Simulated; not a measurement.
# A computed series for LiNbO3: pressure series

Base system: LiNbO₃ (space group R-3c, No. 167; a = 5.185 Å, c = 13.689 Å (hexagonal axes)).

This is the paraelectric high-temperature phase, not the ferroelectric ground state (R3c). Cell and atoms are relaxed at each pressure within the R-3c symmetry.

Method: plane-wave PAW DFT at the r2SCAN level (unnamed code 500 eV), no spin-orbit coupling.

Candidates:
(a) pressure 7.5 GPa
(b) pressure 0.7 GPa
(c) pressure −1 GPa

For the base:

- Band gap = 2.97 eV

Q: Order them by band gap, highest first.

A: (a) pressure 7.5 GPa (3.11 eV), (b) pressure 0.7 GPa (2.99 eV), (c) pressure −1 GPa (2.95 eV)

Load acts through the strain it causes; cell and atoms are relaxed under it. No phonon test of stability was made. No other phases were tried under pressure.
